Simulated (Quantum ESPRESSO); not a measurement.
Several settings converged on SrGaSi (P3m1, 3 atoms in the cell)

```
SrGaSi
1.0
    4.19212     0.00000     0.00000
   -2.09606     3.63048     0.00000
    0.00000     0.00000     4.75003
Sr Ga Si
1 1 1
Direct
  0.00000   0.00000   0.01053
  0.33333   0.66667   0.50000
  0.66667   0.33333   0.50000
```

Base method: PBEsol, PseudoDojo standard norm-conserving (PBESOL) pseudopotentials (plane waves; Quantum ESPRESSO).

Base settings: ecutwfc = 80 Ry; occupations = smearing; smearing = fd; degauss = 0.0073499 Ry; potentials = {Sr: Sr.upf, Ga: Ga.upf, Si: Si.upf}; K_POINTS = automatic 5 5 3 0 0 0; conv_thr = 1e-11 Ry; mixing_beta = 0.5.

The count of work is k-points × plane waves × bands × iterations; it is no time. 

**Shifted k-point meshes**

Only quantities that move along the ladder and can be compared are tabulated.

| K_POINTS | free energy less the last step's (meV/atom) | pressure (GPa) | largest difference of a force vector from the last step's (eV/Å) | count of work / last |
|---|---|---|---|---|
| automatic 2 2 1 1 1 1 | -409.70 | -2.19 | 0.020 | 0.0062 |
| automatic 3 3 2 1 1 1 | -38.52 | -1.84 | 0.009 | 0.017 |
| automatic 4 4 3 1 1 1 | -11.49 | -1.82 | 0.003 | 0.045 |
| automatic 5 5 4 1 1 1 | 0.59 | -1.80 | 0.002 | 0.085 |
| automatic 12 12 9 1 1 1 | 0.00 | -1.82 | 0.000 | 1.0 |

Coarsest K_POINTS that holds the forces within 0.01 eV/Å of the last step, with all finer ones: automatic 3 3 2 1 1 1, at 0.017 of the last step's count of work; the step before is off by 0.020 eV/Å.

Coarsest K_POINTS that holds the free energy within 5 meV/atom of the last step, with all finer ones: automatic 5 5 4 1 1 1, at 0.085 of the last step's count of work; the step before is off by 11 meV/atom.

Coarsest K_POINTS that holds the pressure within 0.05 GPa of the last step, with all finer ones: automatic 3 3 2 1 1 1, at 0.017 of the last step's count of work; the step before is off by 0.37 GPa.

**The k-point mesh at a smearing width of 0.3 eV**

In this ladder: degauss = 0.02205 Ry.

Only quantities that move along the ladder and can be compared are tabulated.

```csv
K_POINTS,free energy less the last step's (meV/atom),pressure (GPa),largest difference of a force vector from the last step's (eV/Å),count of work / last
automatic 3 3 3 0 0 0,103.90,-1.27,0.023,0.027
automatic 5 5 4 0 0 0,4.48,-1.31,0.005,0.066
automatic 7 7 5 0 0 0,-0.51,-1.37,0.001,0.12
automatic 10 10 8 0 0 0,-0.03,-1.41,0.000,0.36
automatic 15 15 11 0 0 0,0.00,-1.42,0.000,1.0
```

Coarsest K_POINTS that holds the pressure within 0.1 GPa of the last step, with all finer ones: automatic 7 7 5 0 0 0, at 0.12 of the last step's count of work; the step before is off by 0.12 GPa.

Coarsest K_POINTS that holds the free energy within 5 meV/atom of the last step, with all finer ones: automatic 5 5 4 0 0 0, at 0.066 of the last step's count of work; the step before is off by 100 meV/atom.

Coarsest K_POINTS that holds the forces within 0.01 eV/Å of the last step, with all finer ones: automatic 5 5 4 0 0 0, at 0.066 of the last step's count of work; the step before is off by 0.023 eV/Å.

**The SCF threshold**

The mesh stays at the base's, so the ladder's end is converged at best in this setting alone.

Only quantities that move along the ladder and can be compared are tabulated.

| conv_thr | free energy less the last step's (meV/atom) | pressure (GPa) | largest difference of a force vector from the last step's (eV/Å) | count of work / last |
|---|---|---|---|---|
| 0.0073 Ry | 3.90 | -5.67 | 0.023 | 0.15 |
| 7.3e-05 Ry | 0.06 | -1.68 | 0.047 | 0.31 |
| 7.3e-07 Ry | 0.00 | -1.85 | 0.004 | 0.46 |
| 7.3e-09 Ry | 0.00 | -1.86 | 0.000 | 0.62 |
| 1e-11 Ry | 0.00 | -1.86 | 0.000 | 0.85 |
| 7.3e-14 Ry | 0.00 | -1.86 | 0.000 | 1.0 |

Coarsest conv_thr that holds the free energy within 1 meV/atom of the last step, with all finer ones: 7.3e-05 Ry, at 0.31 of the last step's count of work; the step before is off by 3.9 meV/atom.

Coarsest conv_thr that holds the forces within 0.01 eV/Å of the last step, with all finer ones: 7.3e-07 Ry; the step before is off by 0.047 eV/Å.

Coarsest conv_thr that holds the pressure within 0.1 GPa of the last step, with all finer ones: 7.3e-07 Ry; the step before is off by 0.18 GPa.

On the base run: the starting cell comes from a database of computed structures (which also holds hypothetical and non-ambient phases and stackings), without a prior relaxation at this level. Its lattice was rescaled by up to half a per cent. One atom was moved a little off its site on purpose. Without a gap this mesh is coarse (it stands for a supercell whose shortest vector is 14 Å).
